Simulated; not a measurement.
Defect migration in fcc Al: Ge-vacancy pair (Ge on one host Al site, one Al site vacant), neutral cell. Calculation: PBE, PAW (plane waves to 420 eV).

Cell of 32 host sites held at the relaxed PBE lattice; a 4×4×4 k-point mesh shifted by half a step; Fermi-Dirac width 0.10 eV, spin-restricted; finite-size errors left in. Static, classical nuclei. Forms of the defect that were not tried may lie lower. The order of the sites in energy changes with the mesh.

Barriers: single points on a 6×6×6 k-point mesh shifted by half a step at the bands' geometries.

The step: the Ge atom itself jumps into the vacancy (Ge-vacancy distance between ideal sites 2.86 Å throughout). Atoms about the jump, Cartesian Å from the middle of the jump, before and after:

| atom | x0 | y0 | z0 | x1 | y1 | z1 |
|---|---|---|---|---|---|---|
| Ge1 | 0.00 | -0.93 | -0.93 | 0.00 | 0.93 | 0.93 |
| Al2 | -2.01 | 1.03 | -0.99 | -2.01 | 0.99 | -1.03 |
| Al3 | 2.01 | 1.03 | -0.99 | 2.01 | 0.99 | -1.03 |
| Al4 | 2.01 | -0.99 | 1.03 | 2.01 | -1.03 | 0.99 |
| Al5 | -2.01 | -0.99 | 1.03 | -2.01 | -1.03 | 0.99 |
| Al6 | 0.00 | 3.02 | -0.99 | 0.00 | 3.04 | -1.02 |
| Al7 | 0.00 | 1.02 | -3.04 | 0.00 | 0.99 | -3.02 |
| Al8 | 0.00 | -3.04 | 1.02 | 0.00 | -3.02 | 0.99 |
| Al9 | 0.00 | -0.99 | 3.02 | 0.00 | -1.02 | 3.04 |
| Al10 | 1.99 | 3.00 | 1.01 | 2.03 | 3.03 | 1.01 |
| Al11 | -2.03 | -1.01 | -3.03 | -1.99 | -1.01 | -3.00 |
| Al12 | 2.03 | -1.01 | -3.03 | 1.99 | -1.01 | -3.00 |
| Al13 | -1.99 | 3.00 | 1.01 | -2.03 | 3.03 | 1.01 |
| Al14 | -1.99 | 1.01 | 3.00 | -2.03 | 1.01 | 3.03 |
| Al15 | 2.03 | -3.03 | -1.01 | 1.99 | -3.00 | -1.01 |
| Al16 | 1.99 | 1.01 | 3.00 | 2.03 | 1.01 | 3.03 |
| Al17 | -2.03 | -3.03 | -1.01 | -1.99 | -3.00 | -1.01 |

**Question.** Predict the transition state.

**Answer.** 
```tsv
atom	x	y	z
Ge1	0.00	0.01	-0.02
Al2	-2.14	1.06	-1.07
Al3	2.14	1.05	-1.07
Al4	2.13	-1.06	1.05
Al5	-2.13	-1.06	1.05
Al6	0.00	2.99	-0.99
Al7	0.00	0.98	-3.00
Al8	0.00	-3.00	0.97
Al9	0.00	-0.99	2.99
Al10	1.99	3.00	1.00
Al11	-1.99	-1.02	-3.01
Al12	1.99	-1.02	-3.01
Al13	-1.99	3.00	1.00
Al14	-1.99	1.01	2.99
Al15	1.99	-3.00	-1.02
Al16	1.99	1.01	2.99
Al17	-1.99	-3.01	-1.02
```
It lies 0.36 eV above the start and 0.36 eV above the end. The program found a first-order saddle point.
